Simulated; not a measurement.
Base system: MgB2 (space group P6/mmm, No. 191; a = 3.0753 Å, c = 3.5248 Å; relaxed with 0.1 eV smearing). Axes: x lies along a and z along c of the hexagonal cell.

The values are results of PBE, without spin-orbit coupling, not measurements.

Modification: uniaxial strain ε_xx = −1.09 %, all other strain components held at zero, atoms relaxed at fixed cell.

Problem. Predict the stress tensor and what it implies for the stiffness.

Solution. Stress of the strained cell less that of the base (GPa, compression positive):
```
    4.7     0.0     0.0
    0.0     0.7     0.0
    0.0     0.0     0.4
```

Then −Δσ_ii/ε with ε = -0.0109 gives relaxed-ion elastic constants: C11 ≈ 433 GPa, C12 ≈ 64 GPa and C13 ≈ 36 GPa.

Whether these cells are dynamically stable was not tested. The final runs are not spin-polarised.
